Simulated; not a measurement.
Coverage and cell size: H on the 1x1 (111) surface of fcc Pt, one adsorbate a cell, in each cell the lowest of the starts that converged. Energies against ½ H2(g), without dispersion, zero-point or thermal terms; small cells hold the layer to their symmetry. A negative adsorption energy means that the adsorbate is more stable on the surface than in its reference.

Calculation: PBE (plane waves to 420 eV, PAW).

| area an adsorbate, end state | atoms | E_ads (eV) | height (Å) | Δ work function (eV) | rough cost |
|---|---|---|---|---|---|
| 7 Å², bonded to 3 Pt | 5 | (withheld) | 0.90 | (withheld) | roughly 40 core-seconds |
| 14 Å², bonded to 3 Pt | 9 | -0.43 | 0.89 | -0.21 | about 2.3 core-minutes (a rough figure) |
| 27 Å², bonded to 3 Pt | 17 | -0.46 | 0.86 | -0.10 | around 3 core-minutes (rough) |

Q: What belongs in the gaps?

A: 
- 7 Å², bonded to 3 Pt, E_ads (eV): -0.38
- 7 Å², bonded to 3 Pt, Δ work function (eV): -0.54
